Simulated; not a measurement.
Base system: CdIn₂Te₄ (space group I-4, No. 82; a = 6.234 Å, c = 12.420 Å).

Structures relaxed with Kohn–Sham DFT with the PBEsol functional, run with PAW and 420 eV plane waves, no spin-orbit coupling.

Base:

Simulated powder pattern, Cu Kα1, λ = 1.54056 Å (kinematic, ideal powder, no thermal factors, no anomalous dispersion; the 14 strongest lines at most, above 2 %, up to 2θ = 90°):

```tsv
2θ (°)	I/Imax (%)	hkl
24.75	100	(112)
25.81	6.8	(103)
32.10	5.7	(202)
32.90	12	(121)
35.33	5.1	(114)
40.91	23	(220)
40.99	46	(204)
44.15	5.9	(301)
48.40	26	(312)
48.55	13	(116)
59.24	6.4	(400)
65.31	9.8	(136)
74.56	11	(244)
74.73	5.7	(228)
```

After one change:

Simulated powder pattern, Cu Kα1, λ = 1.54056 Å (kinematic, ideal powder, no thermal factors, no anomalous dispersion; the 14 strongest lines at most, above 2 %, up to 2θ = 90°):

| 2θ (°) | I/Imax (%) |
|---|---|
| 25.53 | 100 |
| 26.62 | 7.7 |
| 33.13 | 6.9 |
| 33.95 | 17 |
| 36.46 | 7.1 |
| 40.17 | 8.1 |
| 42.24 | 21 |
| 42.32 | 42 |
| 45.59 | 8.6 |
| 50.00 | 22 |
| 50.15 | 11 |
| 67.60 | 8.8 |
| 68.06 | 5.9 |
| 77.29 | 8.4 |

Question: Which of these changes matches the shifts?
A. isotropic strain −1.50 %
B. isotropic strain −2.25 %
C. isotropic strain −3.00 %
D. isotropic strain −0.75 %

Answer: C, isotropic strain −3.00 %. Its volume per atom is 31.46 Å³ against 34.47 Å³, and its space group is I-4 (No. 82).

No phonon test of stability was made.
